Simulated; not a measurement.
Consider Cd in the hcp (Mg type) structure (space group P6_3/mmc, No. 194; relaxed with 0.1 eV smearing).

```yaml
crystal:
  lattice:
    - [3.02943, 0.00000, 0.00000]
    - [-1.51472, 2.62357, 0.00000]
    - [0.00000, 0.00000, 5.75892]
  atoms:
    - { symbol: Cd, position: [0.66667, 0.33333, 0.75000] }
    - { symbol: Cd, position: [0.33333, 0.66667, 0.25000] }
```

Cartesian axes are those of the cell as printed.

The values are results of Kohn–Sham DFT with the PBE functional, run with PAW and 420 eV plane waves, without spin-orbit coupling, not measurements.

Now apply this change: uniaxial strain ε_zz = +3.00 %, all other strain components held at zero, atoms relaxed at fixed cell.

Task: Predict the stress tensor and what it implies for the stiffness.

Result: Stress of the strained cell less that of the base (GPa, compression positive):
```
   -0.8     0.0     0.0
    0.0    -0.8     0.0
    0.0     0.0    -1.0
```

Then −Δσ_ii/ε with ε = 0.0300 gives secant stiffness values (nonlinear terms included at this strain): C33 ≈ 34 GPa, C13 ≈ 26 GPa and C23 ≈ 26 GPa.

Stability against distortions was not tested.
